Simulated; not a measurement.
A geometry from early in the relaxation of a constructed model of the (0001) surface of hcp Co, ferromagnetic, a layer of Pt in place of the third plane (bottom of the slab: a bare face, its two planes held).

```xyz
6
Lattice="2.4929 0.0000 0.0000 -1.2465 2.1589 0.0000 0.0000 0.0000 26.5000" Properties=species:S:1:pos:R:3 pbc="T T T"
Co     1.2465     0.7196     8.1492
Co     0.0000     1.4393    10.1655
Co     1.2465     0.7196    12.1819
Pt     0.0000     1.4393    14.2582
Co     1.2465     0.7196    16.3345
Co     0.0000     1.4393    18.3508
```

Model: 6-atom slab, 10.2 Å thick at the start with caps and adatoms (thin: gaps and levels are the slab's own), 17x17x1 mesh, Fermi-Dirac 0.1 eV, dipole correction, one frame; start symmetry kept, larger cells not searched; spin-polarised, no spin-orbit, no U.

**Question.** Which of the free atoms feel forces over three tenths of the largest in PBE, and what are they? Held atoms (counted from 1): 1, 2.

**Answer.** 

| atom | Fx (eV/Å) | Fy | Fz |
|---|---|---|---|
| Co5 | 0.00 | 0.00 | 2.28 |
| Co3 | 0.00 | 0.00 | -1.79 |
